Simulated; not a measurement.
## Effect of biaxial strain +2.08 %, plane normal [111], relaxed out of plane on LiF

Take LiF in the rock salt structure (space group Fm-3m, No. 225; a = 4.008 Å) as the base. Axes: x, y, z lie along the cube axes.

It is then changed as follows: biaxial strain +2.08 %, plane normal [111], relaxed out of plane (Cartesian); in-plane vectors clamped, the third vector and the atoms free.

Computed with Kohn–Sham DFT with the PBEsol functional, run with PAW and 420 eV plane waves, spin-orbit coupling left out. Settings: 14×14×14 k-points, 0.05 eV Fermi–Dirac smearing.

* **Volume per atom**: 8.31 Å³ (base 8.05 Å³)
* **Space group**: R-3m (No. 166) (base Fm-3m (No. 225))
* **Shortest interatomic distance**: 2.026 Å (base 2.004 Å)
* **Energy relative to the base (free energy F)**: +3.6 meV/atom
* **Pressure (mean of the normal stresses, compression positive)**: -2.20 GPa (base -0.01 GPa)
* **Band gap**: 8.66 eV (base 9.05 eV)
* **Gap character**: direct at Γ (base direct at Γ)
* **Electron mass**: 0.86 mₑ (at Γ) (base 0.88 mₑ (at Γ))
* **Valence-band top at Γ (three highest levels, from the VBM)**: 0.00, -0.15, -0.15 eV
* **Out-of-plane strain**: -0.85 %
* **Ratio −ε⊥/ε∥**: 0.41

Effective masses come from finite differences of ±0.01 Å⁻¹. Whether these cells are dynamically stable was not tested. Labels are those of the standard path for the cell's own space group.
